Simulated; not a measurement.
Adsorption energy and surface dipole of N on the 1x1 (0001) surface of epsilon TaN (cut with top plane 2 Ta), one in a 1x1 cell, started at the site 'hollow Ta', worked from the runs' numbers; total energies count from the potentials' own zero.

Host crystal: epsilon TaN, a metal or without a clear band gap (PBE).

Method: PBE (plane waves to 420 eV, PAW).

Set-up: 21 atoms, 8.7 Å thick at the start under the adsorbate (thin: gaps and levels are the slab's own); mesh 6x6x1; 0.1 eV smearing; dipole correction on; 8 atoms held, the rest relaxed; start symmetry kept, larger cells not searched; no spin, no spin-orbit, no U, no dispersion correction. At the end it is bonded to 2 Ta. In PBE it is, or lies within 0.03 eV of, the lowest of the starts that converged.

```csv
quantity,value
slab with the adsorbate,-113107.672 eV
"clean slab, same cell and mesh",-112721.283 eV
"reference, ½ N2(g)",-384.013 eV
area of the cell,23.66 Å²
change of the step from the bottom to the top vacuum level,1.152 eV
```

Q: What is the adsorption energy against this reference?

A: E(slab + adsorbate) − E(slab) − E(reference) = -2.38 eV, so in this state the adsorbate is more stable than in the reference, at a coverage of 4.23 a nm².

Q: What dipole does adsorption add to the slab along the outward normal (Helmholtz relation, ε₀ = 0.005526 e/(V·Å))?

A: p = −ε₀·A·ΔV = -0.151 e·Å = -0.72 D; its negative end points to the vacuum, which raises the vacuum level.
